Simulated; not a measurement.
Starting geometry of a relaxation of a model of amorphous Ta₅₈O₁₄₂, as an ab initio quench left it, thermal displacements included (the thermostat lags, so the frame can be far hotter than the set 300 K). It is a model cell: composition and starting density were chosen by hand, and all elements were melted together. Formal charges leave 6 electrons over.

```yaml
crystal:
  lattice:
    - [14.30116, 0.00000, 0.00000]
    - [0.00000, 14.30116, 0.00000]
    - [0.00000, 0.00000, 14.30116]
  atoms:
    - { symbol: Ta, position: [0.54565, 0.77569, 0.94788] }
    - { symbol: Ta, position: [0.14257, 0.99107, 0.44569] }
    - { symbol: Ta, position: [0.97276, 0.52095, 0.19897] }
    - { symbol: Ta, position: [0.76686, 0.28672, 0.43756] }
    - { symbol: Ta, position: [0.39787, 0.84279, 0.62005] }
    - { symbol: Ta, position: [0.35314, 0.89623, 0.38707] }
    - { symbol: Ta, position: [0.33014, 0.15018, 0.45686] }
    - { symbol: Ta, position: [0.78067, 0.91403, 0.17520] }
    - { symbol: Ta, position: [0.13489, 0.32884, 0.40983] }
    - { symbol: Ta, position: [0.62750, 0.38420, 0.64315] }
    - { symbol: Ta, position: [0.41227, 0.95543, 0.97279] }
    - { symbol: Ta, position: [0.52461, 0.07632, 0.36247] }
    - { symbol: Ta, position: [0.76070, 0.07153, 0.38410] }
    - { symbol: Ta, position: [0.78462, 0.66999, 0.20908] }
    - { symbol: Ta, position: [0.34455, 0.47237, 0.13296] }
    - { symbol: Ta, position: [0.90224, 0.28988, 0.64830] }
    - { symbol: Ta, position: [0.99920, 0.52587, 0.93116] }
    - { symbol: Ta, position: [0.92513, 0.95806, 0.99565] }
    - { symbol: Ta, position: [0.80056, 0.57053, 0.65718] }
    - { symbol: Ta, position: [0.58063, 0.08253, 0.12595] }
    - { symbol: Ta, position: [0.11742, 0.15955, 0.60816] }
    - { symbol: Ta, position: [0.37673, 0.00327, 0.75059] }
    - { symbol: Ta, position: [0.42322, 0.25186, 0.22654] }
    - { symbol: Ta, position: [0.82616, 0.35952, 0.89654] }
    - { symbol: Ta, position: [0.00119, 0.96318, 0.73844] }
    - { symbol: Ta, position: [0.27742, 0.53793, 0.41381] }
    - { symbol: Ta, position: [0.01170, 0.32950, 0.09797] }
    - { symbol: Ta, position: [0.53186, 0.49070, 0.43611] }
    - { symbol: Ta, position: [0.80036, 0.08891, 0.89207] }
    - { symbol: Ta, position: [0.23320, 0.15488, 0.06811] }
    - { symbol: Ta, position: [0.04503, 0.00649, 0.17108] }
    - { symbol: Ta, position: [0.64108, 0.17147, 0.70949] }
    - { symbol: Ta, position: [0.23737, 0.42799, 0.92335] }
    - { symbol: Ta, position: [0.20041, 0.99455, 0.91489] }
    - { symbol: Ta, position: [0.29739, 0.69965, 0.24836] }
    - { symbol: Ta, position: [0.47126, 0.19554, 0.91483] }
    - { symbol: Ta, position: [0.57838, 0.73374, 0.35341] }
    - { symbol: Ta, position: [0.98415, 0.13906, 0.36084] }
    - { symbol: Ta, position: [0.81903, 0.81585, 0.70305] }
    - { symbol: Ta, position: [0.58659, 0.58651, 0.11659] }
    - { symbol: Ta, position: [0.04893, 0.67007, 0.45326] }
    - { symbol: Ta, position: [0.63401, 0.95640, 0.56624] }
    - { symbol: Ta, position: [0.44979, 0.64284, 0.77711] }
    - { symbol: Ta, position: [0.80013, 0.72756, 0.45957] }
    - { symbol: Ta, position: [0.90059, 0.93349, 0.50640] }
    - { symbol: Ta, position: [0.05577, 0.51595, 0.67865] }
    - { symbol: Ta, position: [0.81168, 0.21609, 0.06998] }
    - { symbol: Ta, position: [0.34307, 0.68468, 0.99337] }
    - { symbol: Ta, position: [0.43135, 0.24362, 0.66664] }
    - { symbol: Ta, position: [0.93463, 0.49025, 0.45372] }
    - { symbol: Ta, position: [0.70276, 0.91305, 0.93383] }
    - { symbol: Ta, position: [0.24948, 0.20219, 0.83173] }
    - { symbol: Ta, position: [0.65152, 0.36493, 0.21425] }
    - { symbol: Ta, position: [0.29243, 0.46572, 0.67243] }
    - { symbol: Ta, position: [0.14861, 0.76528, 0.68674] }
    - { symbol: Ta, position: [0.57398, 0.43862, 0.88533] }
    - { symbol: Ta, position: [0.04117, 0.75600, 0.20902] }
    - { symbol: Ta, position: [0.09850, 0.77399, 0.94431] }
    - { symbol: O, position: [0.16644, 0.42908, 0.67678] }
    - { symbol: O, position: [0.71122, 0.64030, 0.10020] }
    - { symbol: O, position: [0.36702, 0.57212, 0.69852] }
    - { symbol: O, position: [0.06417, 0.24233, 0.33413] }
    - { symbol: O, position: [0.30968, 0.02259, 0.40621] }
    - { symbol: O, position: [0.30719, 0.02776, 0.02469] }
    - { symbol: O, position: [0.34043, 0.96871, 0.63070] }
    - { symbol: O, position: [0.73814, 0.79586, 0.20692] }
    - { symbol: O, position: [0.02751, 0.39662, 0.20941] }
    - { symbol: O, position: [0.33163, 0.65477, 0.37044] }
    - { symbol: O, position: [0.86946, 0.09426, 0.01866] }
    - { symbol: O, position: [0.25135, 0.24010, 0.40133] }
    - { symbol: O, position: [0.72270, 0.26943, 0.68150] }
    - { symbol: O, position: [0.59035, 0.68123, 0.22307] }
    - { symbol: O, position: [0.86396, 0.83242, 0.41572] }
    - { symbol: O, position: [0.66977, 0.97255, 0.13533] }
    - { symbol: O, position: [0.96417, 0.09009, 0.23396] }
    - { symbol: O, position: [0.62823, 0.07082, 0.62300] }
    - { symbol: O, position: [0.87927, 0.48628, 0.90616] }
    - { symbol: O, position: [0.36207, 0.82083, 0.49391] }
    - { symbol: O, position: [0.52598, 0.88361, 0.57809] }
    - { symbol: O, position: [0.55073, 0.38342, 0.74440] }
    - { symbol: O, position: [0.04621, 0.01743, 0.03243] }
    - { symbol: O, position: [0.02964, 0.12490, 0.48217] }
    - { symbol: O, position: [0.85388, 0.17945, 0.36974] }
    - { symbol: O, position: [0.86872, 0.79697, 0.57440] }
    - { symbol: O, position: [0.80324, 0.89975, 0.03114] }
    - { symbol: O, position: [0.18210, 0.21068, 0.71543] }
    - { symbol: O, position: [0.92534, 0.55293, 0.70619] }
    - { symbol: O, position: [0.68952, 0.35686, 0.51978] }
    - { symbol: O, position: [0.55491, 0.46236, 0.56212] }
    - { symbol: O, position: [0.91973, 0.02765, 0.84837] }
    - { symbol: O, position: [0.04280, 0.48761, 0.80802] }
    - { symbol: O, position: [0.21235, 0.09083, 0.53063] }
    - { symbol: O, position: [0.45105, 0.72885, 0.67000] }
    - { symbol: O, position: [0.26184, 0.07023, 0.79414] }
    - { symbol: O, position: [0.16845, 0.88577, 0.97125] }
    - { symbol: O, position: [0.55372, 0.71755, 0.83067] }
    - { symbol: O, position: [0.75434, 0.64840, 0.56078] }
    - { symbol: O, position: [0.13135, 0.25426, 0.08918] }
    - { symbol: O, position: [0.10255, 0.98877, 0.82842] }
    - { symbol: O, position: [0.27310, 0.79938, 0.68329] }
    - { symbol: O, position: [0.91350, 0.98635, 0.62818] }
    - { symbol: O, position: [0.34811, 0.21149, 0.57292] }
    - { symbol: O, position: [0.90478, 0.73605, 0.20378] }
    - { symbol: O, position: [0.08047, 0.87017, 0.67399] }
    - { symbol: O, position: [0.99536, 0.19691, 0.66456] }
    - { symbol: O, position: [0.32323, 0.83303, 0.27165] }
    - { symbol: O, position: [0.69994, 0.15361, 0.11407] }
    - { symbol: O, position: [0.16067, 0.60209, 0.42762] }
    - { symbol: O, position: [0.21418, 0.42705, 0.36428] }
    - { symbol: O, position: [0.71307, 0.16391, 0.47290] }
    - { symbol: O, position: [0.65519, 0.49140, 0.19115] }
    - { symbol: O, position: [0.44975, 0.98018, 0.33430] }
    - { symbol: O, position: [0.73878, 0.11546, 0.77945] }
    - { symbol: O, position: [0.78828, 0.22578, 0.92852] }
    - { symbol: O, position: [0.06842, 0.78006, 0.08041] }
    - { symbol: O, position: [0.66900, 0.79389, 0.43098] }
    - { symbol: O, position: [0.29777, 0.47531, 0.81574] }
    - { symbol: O, position: [0.84328, 0.39600, 0.41285] }
    - { symbol: O, position: [0.91626, 0.25253, 0.14586] }
    - { symbol: O, position: [0.14096, 0.27130, 0.53434] }
    - { symbol: O, position: [0.84846, 0.55247, 0.17909] }
    - { symbol: O, position: [0.08385, 0.02453, 0.32974] }
    - { symbol: O, position: [0.03236, 0.75188, 0.35086] }
    - { symbol: O, position: [0.43839, 0.10951, 0.69676] }
    - { symbol: O, position: [0.61222, 0.00149, 0.43156] }
    - { symbol: O, position: [0.50249, 0.33379, 0.91380] }
    - { symbol: O, position: [0.73768, 0.32132, 0.12763] }
    - { symbol: O, position: [0.28735, 0.56184, 0.21566] }
    - { symbol: O, position: [0.54833, 0.61615, 0.41317] }
    - { symbol: O, position: [0.16821, 0.72468, 0.25401] }
    - { symbol: O, position: [0.44466, 0.05300, 0.87948] }
    - { symbol: O, position: [0.13411, 0.77350, 0.81560] }
    - { symbol: O, position: [0.91606, 0.95283, 0.13341] }
    - { symbol: O, position: [0.33552, 0.18848, 0.15383] }
    - { symbol: O, position: [0.90678, 0.02462, 0.40303] }
    - { symbol: O, position: [0.58633, 0.42886, 0.34113] }
    - { symbol: O, position: [0.16605, 0.07678, 0.15310] }
    - { symbol: O, position: [0.55194, 0.24446, 0.61876] }
    - { symbol: O, position: [0.42657, 0.20991, 0.35167] }
    - { symbol: O, position: [0.76181, 0.98088, 0.49775] }
    - { symbol: O, position: [0.92992, 0.85113, 0.76081] }
    - { symbol: O, position: [0.03622, 0.92726, 0.48292] }
    - { symbol: O, position: [0.18029, 0.13604, 0.94368] }
    - { symbol: O, position: [0.74913, 0.66603, 0.33841] }
    - { symbol: O, position: [0.56303, 0.18730, 0.81948] }
    - { symbol: O, position: [0.03141, 0.55458, 0.54029] }
    - { symbol: O, position: [0.66364, 0.78380, 0.99549] }
    - { symbol: O, position: [0.04592, 0.61691, 0.17227] }
    - { symbol: O, position: [0.36004, 0.36764, 0.22540] }
    - { symbol: O, position: [0.93163, 0.31891, 0.98359] }
    - { symbol: O, position: [0.55473, 0.90857, 0.92227] }
    - { symbol: O, position: [0.35227, 0.68159, 0.86243] }
    - { symbol: O, position: [0.50567, 0.67266, 0.02474] }
    - { symbol: O, position: [0.28429, 0.51760, 0.54378] }
    - { symbol: O, position: [0.45431, 0.09154, 0.47759] }
    - { symbol: O, position: [0.48663, 0.98912, 0.08320] }
    - { symbol: O, position: [0.84004, 0.49127, 0.55738] }
    - { symbol: O, position: [0.13733, 0.49277, 0.95579] }
    - { symbol: O, position: [0.21533, 0.70520, 0.97790] }
    - { symbol: O, position: [0.57581, 0.51679, 0.99594] }
    - { symbol: O, position: [0.20647, 0.88717, 0.40613] }
    - { symbol: O, position: [0.46226, 0.52193, 0.15933] }
    - { symbol: O, position: [0.49730, 0.82295, 0.37492] }
    - { symbol: O, position: [0.96570, 0.85203, 0.92671] }
    - { symbol: O, position: [0.43903, 0.89278, 0.76537] }
    - { symbol: O, position: [0.40388, 0.48091, 0.41541] }
    - { symbol: O, position: [0.54140, 0.29479, 0.17745] }
    - { symbol: O, position: [0.32756, 0.55155, 0.01819] }
    - { symbol: O, position: [0.02893, 0.39901, 0.43988] }
    - { symbol: O, position: [0.69663, 0.39046, 0.89450] }
    - { symbol: O, position: [0.52735, 0.16778, 0.03482] }
    - { symbol: O, position: [0.74611, 0.86571, 0.82487] }
    - { symbol: O, position: [0.79073, 0.96537, 0.28944] }
    - { symbol: O, position: [0.86404, 0.25227, 0.53723] }
    - { symbol: O, position: [0.78950, 0.69105, 0.72733] }
    - { symbol: O, position: [0.66551, 0.10056, 0.29963] }
    - { symbol: O, position: [0.30840, 0.92841, 0.87316] }
    - { symbol: O, position: [0.12797, 0.62762, 0.68450] }
    - { symbol: O, position: [0.71998, 0.88889, 0.64519] }
    - { symbol: O, position: [0.51117, 0.12817, 0.22463] }
    - { symbol: O, position: [0.33792, 0.20762, 0.95444] }
    - { symbol: O, position: [0.35223, 0.71544, 0.13074] }
    - { symbol: O, position: [0.71006, 0.29731, 0.31525] }
    - { symbol: O, position: [0.08264, 0.04684, 0.66523] }
    - { symbol: O, position: [0.41302, 0.81530, 0.97491] }
    - { symbol: O, position: [0.71116, 0.47366, 0.69158] }
    - { symbol: O, position: [0.29764, 0.38355, 0.04010] }
    - { symbol: O, position: [0.01170, 0.65668, 0.94666] }
    - { symbol: O, position: [0.07363, 0.89592, 0.22354] }
    - { symbol: O, position: [0.97315, 0.38923, 0.63264] }
    - { symbol: O, position: [0.84820, 0.33530, 0.77872] }
    - { symbol: O, position: [0.37317, 0.23777, 0.79514] }
    - { symbol: O, position: [0.18309, 0.31081, 0.86805] }
    - { symbol: O, position: [0.36730, 0.36375, 0.66291] }
    - { symbol: O, position: [0.97437, 0.52678, 0.33296] }
    - { symbol: O, position: [0.09160, 0.74531, 0.55734] }
    - { symbol: O, position: [0.52175, 0.54359, 0.81713] }
    - { symbol: O, position: [0.99184, 0.47029, 0.05953] }
    - { symbol: O, position: [0.67794, 0.04734, 0.94665] }
    - { symbol: O, position: [0.89757, 0.63438, 0.44609] }
```

The numbers are results of PBE, scalar-relativistic without spin-orbit coupling (plane waves to 420 eV, PAW), not measurements. Sampling: the zone centre alone; Fermi-Dirac width 0.02 eV; no spin polarisation. The cell may change its volume, not its shape.

Cut-offs for bonds: Ta-Ta 3.12 Å, Ta-O 2.46 Å, O-O 1.58 Å. Two cations that share two anions don't count as bonded, nor two that share one unless they lie closer than Ta-Ta 3.04 Å.

Q: What does the relaxation do?

A: The energy falls by 83 meV/atom in 31 steps, and the largest force component goes from 3.60 to 0.021 eV/Å. The calculation finished and met its thresholds. The volume changes by +3.3 %, to 3020.8 Å³ (the energy change holds a step of up to some meV/atom where a fresh plane-wave basis is taken at the new cell). Stress components of up to 0.7 GPa stay. Mean coordination at one set of cut-offs (metal atoms count anions alone where O, N, F or Cl are present): Ta 5.38 to 5.34, O 2.20 to 2.18. A later run seeded with moments lost them.

Q: How do the atoms move (Å, apart from the cell's own change and a common shift)?

A: 
```tsv
atom	dx	dy	dz
O83	0.46	0.62	0.05
O200	0.34	0.55	0.29
O150	0.49	0.23	-0.32
O144	0.57	-0.06	-0.09
O174	-0.13	0.45	0.29
O163	-0.29	-0.46	0.02
O80	0.46	0.14	0.21
O87	-0.06	0.47	-0.24
O65	-0.38	-0.24	0.24
O135	-0.32	0.28	0.28
Ta13	-0.37	-0.26	0.22
O193	0.35	0.31	0.18
O139	-0.16	-0.39	-0.26
O84	-0.31	0.37	0.03
O176	-0.37	0.12	0.27
O179	-0.44	-0.09	0.12
O68	0.09	-0.39	-0.18
O116	0.10	-0.29	-0.31
O186	0.01	0.26	-0.35
O136	-0.26	-0.35	0.04
O173	-0.23	0.36	-0.07
O89	-0.28	-0.31	0.01
O59	-0.03	0.42	0.03
O61	0.37	-0.13	-0.11
O169	0.09	-0.35	0.20
O110	0.37	0.03	-0.17
Ta16	0.18	0.23	0.28
O160	0.27	-0.24	0.16
O157	0.16	0.27	-0.24
Ta19	0.01	0.20	-0.33
O130	0.18	-0.05	-0.33
O105	0.18	0.32	0.10
O138	-0.23	0.21	0.22
O152	0.36	-0.11	0.02
O106	0.11	-0.34	0.10
Ta9	0.18	-0.31	0.09
O164	0.16	0.08	0.32
O143	-0.25	0.14	-0.22
O72	-0.25	-0.19	0.19
O107	-0.17	0.10	-0.29
O165	0.17	0.12	-0.29
O70	0.02	-0.23	-0.27
Ta33	0.19	0.26	0.15
Ta50	0.23	-0.27	0.03
O100	0.05	-0.33	-0.12
O81	-0.30	0.08	0.16
O190	0.11	0.31	0.12
O119	0.06	-0.11	-0.32
O97	-0.08	0.25	-0.23
O128	-0.18	-0.24	-0.16
O191	0.23	-0.21	0.13
O112	0.09	-0.27	-0.17
O180	-0.06	-0.21	-0.25
Ta37	-0.09	-0.31	0.06
Ta20	0.03	0.00	-0.32
O148	0.15	-0.10	0.26
Ta49	-0.29	-0.09	-0.08
O122	0.25	0.14	0.13
O156	0.06	0.06	-0.30
O115	0.08	-0.29	0.03
O129	0.06	-0.23	0.20
Ta28	-0.18	-0.24	0.01
Ta24	0.17	0.06	0.24
O77	-0.05	0.09	0.28
O102	-0.03	0.02	-0.30
Ta23	-0.06	-0.21	-0.20
Ta39	-0.27	0.10	0.06
O103	0.18	-0.01	-0.23
O109	-0.04	-0.11	0.27
O120	0.28	0.02	0.07
Ta30	-0.17	-0.17	-0.16
O76	-0.26	0.00	0.12
O166	-0.13	-0.25	0.00
O178	-0.16	0.12	0.20
O171	-0.13	-0.01	-0.25
Ta14	0.27	0.06	-0.06
Ta7	-0.10	-0.21	-0.15
O82	0.07	0.18	0.20
O197	0.05	-0.05	0.26
Ta44	0.12	0.17	-0.18
O124	-0.25	-0.01	-0.10
O71	-0.24	0.11	-0.04
O63	-0.11	-0.12	-0.20
O73	0.05	0.24	-0.09
O79	-0.19	0.17	-0.06
Ta3	0.17	-0.16	0.12
O121	0.21	0.00	0.14
Ta47	-0.14	0.18	-0.09
Ta46	-0.16	0.16	0.09
Ta58	-0.16	0.12	0.15
Ta18	-0.21	0.11	-0.04
O182	0.07	-0.23	-0.04
O118	0.15	0.08	-0.18
O69	-0.24	-0.01	-0.01
O123	0.17	-0.17	-0.04
O140	-0.11	-0.15	0.15
Ta4	0.19	0.14	0.01
Ta35	0.02	-0.22	-0.07
O134	-0.08	-0.06	-0.21
O161	0.11	-0.20	0.01
O91	-0.17	0.13	0.08
O78	0.00	0.18	0.14
Ta36	-0.20	0.10	-0.06
O141	-0.20	0.09	-0.06
Ta6	0.06	-0.21	-0.07
O94	0.03	0.09	0.20
O195	0.13	0.06	0.17
Ta12	-0.14	-0.07	-0.16
O153	0.18	-0.05	0.11
Ta2	0.12	-0.17	-0.07
O99	-0.15	-0.08	0.13
Ta26	-0.09	-0.12	0.16
O67	0.04	-0.21	-0.01
O66	0.17	0.12	-0.01
O149	0.11	-0.11	-0.14
Ta5	0.02	-0.08	0.20
Ta53	-0.09	-0.10	0.16
Ta52	-0.16	0.14	0.02
O113	0.05	-0.02	-0.20
O108	0.05	0.06	-0.19
O189	-0.14	-0.11	-0.10
Ta27	0.10	-0.08	-0.16
O62	0.15	-0.14	0.03
O98	-0.06	-0.01	-0.19
O60	-0.01	-0.01	0.20
O92	-0.06	-0.12	-0.15
O196	0.19	-0.02	-0.03
O170	0.16	0.08	0.09
O199	-0.02	-0.02	-0.19
O194	-0.18	0.00	-0.05
O111	-0.15	-0.10	0.04
O175	-0.13	0.11	-0.08
O154	-0.06	0.13	0.12
O172	-0.06	0.17	-0.01
Ta41	0.13	0.03	0.12
O133	-0.13	-0.04	0.11
Ta43	0.16	-0.06	-0.04
O162	0.07	-0.02	-0.16
O198	0.09	-0.01	0.15
O126	-0.09	0.02	0.15
O74	-0.08	0.04	-0.14
Ta54	0.03	0.12	0.11
Ta56	0.09	-0.11	0.08
O155	0.00	0.03	-0.16
O183	0.02	0.08	0.13
Ta8	-0.04	0.15	-0.03
O95	-0.10	0.07	0.10
O177	0.05	-0.01	-0.15
O132	-0.10	-0.05	0.11
O127	-0.01	0.04	0.15
O181	-0.11	-0.10	-0.01
O159	0.06	0.13	0.00
O75	0.05	0.05	0.13
Ta42	-0.13	0.01	0.06
Ta17	0.07	0.02	0.12
O93	0.14	-0.02	0.00
Ta57	0.12	-0.03	0.06
O142	-0.02	0.10	0.09
Ta22	-0.13	-0.01	0.03
O86	0.13	0.01	-0.04
O185	-0.02	0.00	0.13
O168	0.02	0.01	-0.13
Ta38	-0.04	0.04	0.12
O184	-0.06	0.09	0.07
O158	0.02	0.05	0.12
O147	0.02	0.03	-0.13
Ta15	0.10	-0.06	0.05
O85	-0.08	-0.10	-0.01
Ta10	0.10	0.04	-0.08
O117	-0.02	0.12	0.02
O114	0.09	-0.07	-0.04
O187	0.11	0.03	-0.01
Ta11	-0.02	0.04	-0.11
O104	-0.01	0.07	0.09
Ta45	0.01	0.10	0.06
O137	-0.10	-0.03	-0.03
Ta21	-0.10	0.01	-0.04
O131	-0.05	0.09	0.01
O96	0.09	0.05	-0.04
Ta40	0.05	-0.08	-0.04
Ta34	-0.01	0.10	0.03
O188	0.05	-0.06	-0.06
Ta1	-0.02	-0.09	-0.03
O125	-0.05	-0.04	0.07
Ta48	-0.07	0.04	0.05
O192	-0.05	0.08	-0.02
Ta31	-0.04	0.06	0.06
O145	-0.06	0.02	-0.07
Ta51	-0.07	-0.01	0.06
Ta55	0.01	-0.02	0.09
Ta29	-0.05	-0.03	-0.07
O64	0.02	-0.03	-0.08
O90	-0.08	-0.01	0.03
Ta32	-0.05	0.01	0.07
O167	-0.04	-0.02	0.06
O88	0.03	0.03	-0.07
O146	0.07	-0.02	-0.02
O101	0.01	0.05	0.05
O151	-0.01	-0.07	-0.01
Ta25	0.03	0.01	0.04
```
